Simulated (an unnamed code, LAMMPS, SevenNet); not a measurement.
**Ladder of methods for the bulk modulus B0 of fluorite ZrO2 (high-temperature phase)**

Reference value: 248 GPa (measured, room temperature, yttria-stabilised, extrapolated to 0 % yttrium; as tabulated in Shin et al. (2018), arXiv:1708.09424).

```
level (code)                                 value (GPa)  cell (Å³/atom)
-------------------------------------------  -----------  --------------
ionic model pedone2006 (rigid ions, LAMMPS)          303           11.01
SevenNet-l3i5                                        233           11.38
LDA (unnamed code)                                           …           10.58
PBE (unnamed code)                                           …           11.16
PBEsol (unnamed code)                                        …           10.82
r²SCAN (unnamed code)                                      257           10.98
HSE06 (unnamed code)                                       263           10.86
PBE0 (unnamed code)                                        263           10.86
Hartree–Fock (unnamed code)                                280           11.07
```

### Question
Complete the blanks.

### Answer

- LDA (unnamed code), value (GPa): 271
- PBE (unnamed code), value (GPa): 236
- PBEsol (unnamed code), value (GPa): 254

Differences against the reference: ionic model pedone2006 +22 %, SevenNet-l3i5 -6.0 %, LDA +9.3 %, PBE -4.8 %, PBEsol +2.4 %, r²SCAN +3.6 %, HSE06 +6.0 %, PBE0 +6.0 %, Hartree–Fock +12.9 %.

Leaving aside ionic model pedone2006 (such potentials are often fitted to it): The reference is not for a static lattice or low temperature, so close values are not ranked against it.

The measured value isn't corrected to a static lattice, so vibrations enter the comparison. A static lattice is as a rule stiffer than a warm one, by over a tenth in soft solids.  LDA, PBE, PBEsol, r²SCAN, HSE06, PBE0, Hartree–Fock: symmetry holds this phase in the static calculation, where it need not be a minimum. Each level is taken at its own relaxed cell. Cutoffs and k meshes differ between the levels. The unnamed code's density-functional and Hartree–Fock values are scalar-relativistic unless marked +SOC, with PAW data made under PBE.

Empirical potentials (ionic model pedone2006) are fitted to chosen data: where that held the value shown, agreement is built in, and what lay outside the fit can be far off. Machine-learned potentials (SevenNet-l3i5) are trained on DFT data: a solid inside that data is no test of them.

Differences are worked out from the printed values.
